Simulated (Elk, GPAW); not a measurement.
A GPAW input for a self-consistent single point of SnSe₂ (P1, 3 atoms in the cell) (DFT PBE, plane waves, GPAW PAW datasets PBE (gpaw-data 1.0.1)):

```python
from ase import Atoms
from ase.units import GPa
from gpaw import GPAW

atoms = Atoms(['Sn', 'Se', 'Se'],
              cell=[[1.905000, -3.299557, 0.000000],
                    [1.905000, 3.299557, 0.000000],
                    [0.000000, 0.000000, 6.140000]],
              positions=[[-0.009632, -0.013825, 0.054720],
                         [1.915298, 1.138743, 1.510010],
                         [1.904333, -1.124918, 4.575276]],
              pbc=True)

calc = GPAW(mode={'name': 'pw', 'ecut': 600},
            xc='PBE',
            kpts={'size': (7, 7, 4), 'gamma': True},
            occupations={'name': 'fermi-dirac', 'width': 0.05},
            nbands=-4,
            convergence={'bands': -2},
            symmetry={'symmorphic': False, 'tolerance': 0.0005},
            maxiter=150,
            txt='-')

atoms.calc = calc

energy = atoms.get_potential_energy()
print('Energy (eV):', round(energy, 6))
forces = atoms.get_forces()
print('Forces (eV/Ang):')
print(forces.round(5))
stress = atoms.get_stress()
print('Stress (GPa, Voigt):', (stress / GPa).round(4))
```

Problem. Give the Elk input for the same structure, mesh, smearing and functional.

Solution. This is the input that was run; spellings and numerical settings could be chosen otherwise.

```
tasks
  0

xctype
  20

rmtscf
  0.95

swidth
  0.00183747

maxscl
  100

scale
  7.199856766

avec
    0.5000000000   -0.8660254038    0.0000000000
    0.5000000000    0.8660254038    0.0000000000
    0.0000000000    0.0000000000    1.6115485048

atoms
  2
  'Sn.in'
  1
  -0.0004330000  -0.0046230000  0.0089120000    0.0 0.0 0.0
  'Se.in'
  2
  0.3301430000  0.6752630000  0.2459300000    0.0 0.0 0.0
  0.6702900000  0.3293600000  0.7451590000    0.0 0.0 0.0

ngridk
  7 7 4
```

Basis settings and potentials, where a program has them, do not carry over. This input uses DFT, PBE, all-electron FP-LAPW, Elk's shipped species files, default APW+lo basis.

The starting cell has typed, rounded lattice constants, without a prior relaxation at this level. For this run, on top of that: atoms moved at random.
